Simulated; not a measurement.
Adsorption energy and surface dipole of H on the 1x1 (100) surface of fcc Cu, one in a 3x3 cell, started at the site 'hollow Cu-Cu-Cu-Cu over Cu at depth 1.8 Å', worked from the runs' numbers; total energies count from the potentials' own zero.

Calculation: PBE (plane waves to 420 eV, PAW).

Model: 37-atom slab, 5.3 Å thick at the start under the adsorbate (thin: gaps and levels are the slab's own), 4x4x1 mesh, Fermi-Dirac 0.1 eV, dipole correction, 18 atoms held, the rest relaxed; held to the start's symmetry, so lower structures may exist; no spin, no spin-orbit, no U, no dispersion correction. At the end it is bonded to 4 Cu. In PBE it is, or lies within 0.03 eV of, the lowest of the starts that converged.

```json
[
 {"quantity": "slab with the adsorbate", "value": "-238511.202 eV"},
 {"quantity": "clean slab, same cell and mesh", "value": "-238495.165 eV"},
 {"quantity": "reference, ½ H2(g)", "value": "-15.872 eV"},
 {"quantity": "area of the cell", "value": "59.30 Å²"},
 {"quantity": "change of the step from the bottom to the top vacuum level", "value": "0.013 eV"}
]
```

Problem. What is the adsorption energy against this reference?

Solution. E(slab + adsorbate) − E(slab) − E(reference) = -0.17 eV, so in this state the adsorbate is more stable than in the reference, at a coverage of 1.69 a nm².
